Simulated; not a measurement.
```
CELL_PARAMETERS angstrom
     15.00000     0.00000     0.00000
      0.00000    15.50000     0.00000
      0.00000     0.00000     6.16342
ATOMIC_POSITIONS crystal
  Zn 0.39796 0.44299 0.00917
  S  0.36363 0.42381 0.36683
  Zn 0.39796 0.55701 0.50917
  S  0.36363 0.57619 0.86683
  Zn 0.50000 0.38598 0.50917
  S  0.50000 0.34762 0.86683
  Zn 0.50000 0.61402 0.00917
  S  0.50000 0.65238 0.36683
  Zn 0.60204 0.44299 0.00917
  S  0.63637 0.42381 0.36683
  Zn 0.60204 0.55701 0.50917
  S  0.63637 0.57619 0.86683
```

Levels: PBE (plane waves to 420 eV, PAW); r2SCAN (plane waves to 500 eV, PAW); HSE06. Unmarked values and the geometry are of the first. Mesh 1×1×6. No spin polarisation, so a magnetic state wasn't tested. Isolated but for its images some 11 Å away. A model structure. Symmetry and one short period hold its shape; lower forms weren't sought. HSE06 ran on a 1×1×3 mesh and at PBE's edge points. Buckling under compression is shut out by symmetry and the short period.

Q: Say what this body is, and give its properties.

A: Bare wurtzite ZnS nanowire along [0001], 12 atoms a period. An idealised model, cut from the bulk lattice.
| Quantity | Value |
|---|---|
| largest distance between nuclei across the axis | 4.72 Å |
| energy over the bulk wurtzite ZnS | +262 meV/atom |
| PBE gap | 2.90 eV, indirect, from Γ to k = 0.281 × 2π/c |
| electron mass along the axis (PBE) | 0.68 mₑ |
| hole mass along the axis (PBE) | 0.40 mₑ |
| valence and conduction edges under the vacuum level (PBE) | 6.22 and 3.32 eV |
| r2SCAN gap at this geometry | 3.26 eV |
| HSE06 gap at this geometry | 3.94 eV |
| axial stiffness dF/dε | 30 nN |
